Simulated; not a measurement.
The parent structure is ZnGeP$_{2}$ in the chalcopyrite structure (space group I-42d, No. 122; a = 5.374 Å, c = 10.625 Å).

Structures relaxed with LDA (PAW; 420 eV plane waves; without spin-orbit coupling).

Base:

Simulated powder pattern, Mo Kα, λ = 0.71073 Å (kinematic, ideal powder, no thermal factors, no anomalous dispersion; the 14 strongest lines at most, above 2 %, up to 2θ = 40°):

| 2θ (°) | I/Imax (%) | hkl |
|---|---|---|
| 13.20 | 100 | (112) |
| 15.20 | 10.0 | (200) |
| 15.38 | 4.8 | (004) |
| 21.56 | 23 | (220) |
| 21.69 | 44 | (204) |
| 25.37 | 33 | (312) |
| 25.58 | 16 | (116) |
| 26.59 | 4.4 | (224) |
| 30.68 | 7.7 | (400) |
| 31.04 | 3.7 | (008) |
| 33.53 | 6.7 | (332) |
| 33.69 | 13 | (316) |
| 37.88 | 15 | (424) |
| 38.11 | 7.3 | (228) |

One thing is altered: a negative pressure, −1 GPa.

Question: How do the reflections move or split?

Answer: 
Simulated powder pattern, Mo Kα, λ = 0.71073 Å (kinematic, ideal powder, no thermal factors, no anomalous dispersion; the 14 strongest lines at most, above 2 %, up to 2θ = 40°):

```
2θ (°)  I/Imax (%)    hkl
------  ----------  -----
13.15          100  (112)
15.14         10.0  (200)
15.32          4.8  (004)
21.48           23  (220)
21.60           44  (204)
25.27           33  (312)
25.48           16  (116)
26.49          4.4  (224)
30.56          7.7  (400)
30.92          3.7  (008)
33.40          6.7  (332)
33.56           13  (316)
37.73           15  (424)
37.96          7.3  (228)
```

The indices refer to the base's conventional cell; one index is shown for lines that coincide.

Load acts through the strain it causes; cell and atoms are relaxed under it. Whether these cells are dynamically stable was not tested.
